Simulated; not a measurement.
Starting geometry of a relaxation of a model of amorphous Si24O49K2, as a machine-learned potential (CHGNet) left it. It is a model cell: composition and starting density were chosen by hand, and all elements were melted together.

```
CELL_PARAMETERS angstrom
     10.48821     0.00000     0.00000
      0.00000    10.48821     0.00000
      0.00000     0.00000    10.48821
ATOMIC_POSITIONS crystal
  Si 0.02735 0.46049 0.89566
  Si 0.18534 0.76737 0.30373
  Si 0.73324 0.82340 0.36805
  Si 0.91985 0.24315 0.05821
  Si 0.29987 0.37485 0.96297
  Si 0.27121 0.25366 0.37321
  Si 0.13105 0.67253 0.56134
  Si 0.79977 0.43901 0.71963
  Si 0.46105 0.75637 0.24680
  Si 0.10269 0.73345 0.86532
  Si 0.02323 0.16233 0.51679
  Si 0.46987 0.01050 0.79205
  Si 0.85666 0.16306 0.76565
  Si 0.81537 0.30795 0.33574
  Si 0.53655 0.31936 0.47909
  Si 0.19722 0.14013 0.11733
  Si 0.48790 0.84386 0.95176
  Si 0.39670 0.52402 0.59503
  Si 0.61309 0.65932 0.76849
  Si 0.86934 0.55854 0.46006
  Si 0.43271 0.29228 0.73642
  Si 0.30525 0.52140 0.22000
  Si 0.15087 0.86862 0.04337
  Si 0.69613 0.92563 0.64762
  O  0.03531 0.86453 0.93084
  O  0.87669 0.16163 0.92689
  O  0.48971 0.46959 0.47933
  O  0.27977 0.39367 0.30433
  O  0.95516 0.38808 0.01344
  O  0.04087 0.01644 0.48528
  O  0.78060 0.90066 0.24806
  O  0.22568 0.00314 0.04982
  O  0.90561 0.22636 0.43013
  O  0.43250 0.36102 0.87910
  O  0.69464 0.77877 0.70674
  O  0.17229 0.40648 0.87765
  O  0.31047 0.48524 0.06944
  O  0.48911 0.61317 0.68494
  O  0.02490 0.61266 0.92346
  O  0.27898 0.23923 0.03311
  O  0.56542 0.98521 0.92270
  O  0.38093 0.88770 0.83962
  O  0.18882 0.61723 0.25802
  O  0.10374 0.83688 0.18860
  O  0.22787 0.75259 0.96563
  O  0.86237 0.45700 0.33964
  O  0.47441 0.82772 0.10495
  O  0.70651 0.53764 0.79920
  O  0.27139 0.60358 0.55235
  O  0.98231 0.18103 0.67323
  O  0.55088 0.28029 0.63208
  O  0.11805 0.72755 0.71047
  O  0.81979 0.25518 0.18282
  O  0.43899 0.60208 0.23759
  O  0.41967 0.22839 0.42369
  O  0.94842 0.44726 0.76380
  O  0.24834 0.14369 0.26382
  O  0.78903 0.02422 0.73049
  O  0.01238 0.57895 0.52195
  O  0.80544 0.69107 0.41426
  O  0.72798 0.91686 0.49767
  O  0.33838 0.39328 0.66138
  O  0.33207 0.82280 0.30479
  O  0.57914 0.78516 0.34044
  O  0.78646 0.48623 0.57243
  O  0.04469 0.16907 0.11300
  O  0.15758 0.24604 0.47991
  O  0.13221 0.78076 0.44889
  O  0.76504 0.28848 0.74447
  O  0.56225 0.71417 0.90620
  O  0.66375 0.29350 0.38874
  O  0.55091 0.98286 0.66307
  O  0.39339 0.14383 0.77206
  K  0.80790 0.90412 0.00984
  K  0.59356 0.07056 0.24839
```

Method: PBE, scalar-relativistic without spin-orbit coupling (plane waves to 420 eV, PAW). Sampling: the zone centre alone; Fermi-Dirac width 0.02 eV; no spin polarisation. The cell may change its shape at fixed volume.

Neighbours within Si-Si 2.60 Å, Si-O 1.92 Å, Si-K 3.45 Å, O-O 1.58 Å, O-K 3.23 Å, K-K 4.47 Å count as bonded. Two cations that share two anions don't count as bonded, nor two that share one unless they lie closer than Si-Si 2.38 Å, Si-K 3.36 Å, K-K 4.34 Å.

**Question.** What does the relaxation do?

**Answer.** The energy falls by 7 meV/atom in 15 steps, and the largest force component goes from 3.00 to 0.011 eV/Å. Self-consistency was reached. Stress components of up to 1.9 GPa stay. Mean coordination at one set of cut-offs (metal atoms count anions alone where O, N, F or Cl are present): Si 4.00 to 4.04 (the added neighbour is a cation within the cut-off; Si keeps 4.00 oxygens on average), O 2.18 to 2.16, K 5.50 to 5.00. A later run seeded with moments lost them.

**Question.** Which 12 atoms move most, and how (Å, apart from the cell's own change and a common shift)?

**Answer.** 
```csv
atom,dx,dy,dz
O31,-0.14,-0.19,-0.16
O30,0.13,0.06,-0.24
K74,-0.06,-0.15,-0.18
O39,0.10,-0.06,0.19
O52,-0.01,-0.18,0.10
Si10,0.05,-0.09,0.13
O63,-0.01,-0.03,0.15
O44,0.03,0.08,0.12
O68,-0.05,-0.03,0.14
O64,-0.02,-0.12,0.07
O37,-0.14,-0.02,0.00
O57,0.08,0.10,-0.03
```
